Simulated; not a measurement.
The structure below was relaxed with PBE (PAW; 420 eV plane waves; no spin-orbit coupling), earlier PAW set.

```yaml
crystal:
  lattice:
    - [7.39594, 0.00000, 0.00000]
    - [0.00000, 7.39594, 0.00000]
    - [0.00000, 0.00000, 3.10767]
  atoms:
    - { symbol: W, position: [0.00000, 0.00000, 0.00000] }
    - { symbol: W, position: [0.50000, 0.50000, 0.50000] }
    - { symbol: Pb, position: [0.26835, 0.26835, 0.00000] }
    - { symbol: Pb, position: [0.76835, 0.23165, 0.50000] }
    - { symbol: Pb, position: [0.23165, 0.76835, 0.50000] }
    - { symbol: Pb, position: [0.73165, 0.73165, 0.00000] }
```

Find the space group and the Wyckoff positions.

Space group P4₂/mnm (No. 136); a = 7.3959 Å, b = 7.3959 Å, c = 3.1077 Å, α = 90.00°, β = 90.00°, γ = 90.00°

```tsv
atom	site	symmetry	x	y	z
W	2a	m.mm	0.0000	0.0000	0.0000
Pb	4f	m.2m	0.2684	0.2684	0.0000
```

Describe the coordination.

The crystal has 6 atoms in its conventional cell. Lattice parameters: a = 7.396 Å, b = 7.396 Å, c = 3.108 Å, α = 90.00°, β = 90.00°, γ = 90.00°. W has 6 Pb at 2.807–2.878 Å and 2 W at 3.108 Å. Pb sees 3 W at 2.807–2.878 Å and 2 Pb at 3.108 Å. (Neighbours: up to the widest gap in distance over summed covalent radii, below 1.35, at either atom.)

No phonon test of stability was made. All final runs are without spin polarisation. The cell was made from WSe2 by this change: Se → Pb; the result is a hypothetical phase, not in the database extracts checked. Pb2W changed shape or symmetry markedly on relaxing and may have left the parent's structure type. Pb2W has a high density of states at the Fermi level and may be magnetic at this level.
